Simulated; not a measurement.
System: cubic perovskite PbTiO3 (cubic high-temperature phase). Method: PBEsol+SOC (plane waves, PAW).

Run with plane-wave cutoff 520 eV, 8×8×8 k mesh, Fermi–Dirac smearing 0.01 eV, PAW data made under PBE.

A third-order Birch–Murnaghan fit to the energies gives V0 = 12.036 Å³/atom, B0 = 190 GPa, B′ = 4.5.

| V (Å³/atom) | P (GPa) |
|---|---|
| 11.314 | (withheld) |
| 11.555 | 8.51 |
| 11.795 | (withheld) |
| 12.036 | 0.00 |
| 12.277 | (withheld) |
| 12.518 | -6.84 |
| 12.758 | (withheld) |

### Question
Estimate the withheld pressures from this fit; the answers are the runs' own values.

### Answer

- 11.314, P (GPa): 13.51
- 11.795, P (GPa): 4.02
- 12.277, P (GPa): -3.61
- 12.758, P (GPa): -9.73

The formula P = (3/2) B0 (x^(7/3) − x^(5/3)) [1 + (3/4)(B′ − 4)(x^(2/3) − 1)] with x = V0/V meets the computed pressures within 0.02 GPa when these rounded values are put in.

Measured, for comparison: equilibrium volume per atom 12.14 Å³/atom (0 K, cubic phase extrapolated to 0 K; as tabulated in Bilc et al. (2008), arXiv:0805.0753). Computed (rounded) less measured: equilibrium volume per atom -0.8 %.

Note: the relaxation could not lower the start's symmetry, so the cell can be a saddle point above a distorted one.

Computed values are for the static lattice.

It cost about 7 core-minutes (a rough figure) of CPU time.
